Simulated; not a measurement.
The reference is BaAlGe (space group P-6m2, No. 187; a cell from a computed database, its experimental status unchecked).

```
CELL_PARAMETERS angstrom
      4.34006     0.00000     0.00000
     -2.17003     3.75860     0.00000
      0.00000     0.00000     5.16991
ATOMIC_POSITIONS crystal
  Ba 0.00000 0.00000 0.00000
  Al 0.66667 0.33333 0.50000
  Ge 0.33333 0.66667 0.50000
```

Method: r2SCAN+rVV10, PAW, cutoff 500 eV, spin-orbit coupling left out.

Before the change:

The c/a ratio is 1.191 and the volume per atom is 28.11 Å³.

One thing is altered: full substitution Ge → C, then cell and atoms are relaxed.

Predict the new c/a ratio and volume per atom.

The c/a ratio increases by 0.313 (1.191 → 1.504); the volume per atom shrinks by 9.17 Å³, from 28.11 Å³ to 18.94 Å³.

No phonon test of stability was made. As relaxed here, BaAlC is a hypothetical phase, not in the database extracts checked. The final runs are not spin-polarised. An odd electron count without spin: BaAlC and BaAlGe. BaAlC's cell changed shape markedly on relaxing, but it kept the space group P-6m2 and the flat Al–C layers, in which symmetry fixes the atoms' positions.
